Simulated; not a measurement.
Base system: Ta in the bcc (W type) structure (space group Im-3m, No. 229; relaxed with 0.1 eV smearing).

```
CELL_PARAMETERS angstrom
     -1.66023     1.66023     1.66023
      1.66023    -1.66023     1.66023
      1.66023     1.66023    -1.66023
ATOMIC_POSITIONS crystal
  Ta 0.00000 0.00000 0.00000
```

Cartesian axes are those of the cell as printed.

Method: PBE, PAW, 420 eV (scalar-relativistic without spin-orbit coupling).

Base values:

Pressure: 0.0 GPa

Modification: a pure shear with ε_xy = ε_yx = 0.0200, atoms relaxed at fixed cell.

What does the calculation give for the energy relative to the base and pressure after the change?

The energy grows by 6.6 meV/atom; the pressure (mean of the normal stresses, compression positive) goes from zero to 0.2 GPa.

The cells carry an imposed strain or load. No phonon test of stability was made. The final runs are not spin-polarised.
